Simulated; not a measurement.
# SrTiO3 under a change: uniaxial stress, 3 GPa tension along x

The reference is SrTiO$_{3}$ in the cubic perovskite structure (space group Pm-3m, No. 221; a = 3.891 Å). Axes: x, y, z lie along the cube axes.

It is then changed as follows: uniaxial stress, 3 GPa tension along x, with the cell and atoms free to relax against it.

Computed with PBEsol (PAW, scalar-relativistic without spin-orbit coupling). Γ-centred 9×9×9 mesh, Fermi–Dirac width 0.05 eV.

| quantity | base | changed | shift |
|---|---|---|---|
| volume per atom | 11.78 Å³ | 11.85 Å³ | +0.07 Å³ |
| space group | Pm-3m (No. 221) | P4/mmm (No. 123) | – |
| shortest interatomic distance | 194.6 pm | 194.1 pm | -0.5 pm |
| energy relative to the base (free energy F) | 0 meV/atom | +1.1 meV/atom | +1.1 meV/atom |
| band gap | 1.85 eV | 1.81 eV | -0.04 eV |
| gap character | – | indirect, A → Γ | – |
| smallest direct gap | 2.19 eV | 2.18 eV | -0.018 eV |
| strain response (xx, yy, zz) | – | (+1.04, −0.23, −0.23) % | – |
| secant Young's modulus along x | – | 290 GPa | – |
| mean lateral Poisson ratio | – | 0.22 | – |

Stability under load was not tested beyond the relaxation. All final runs are without spin polarisation. Many cubic perovskites are stable only at high temperature; tilts and polar distortions were not tested. k-point labels follow each cell's own Brillouin zone.
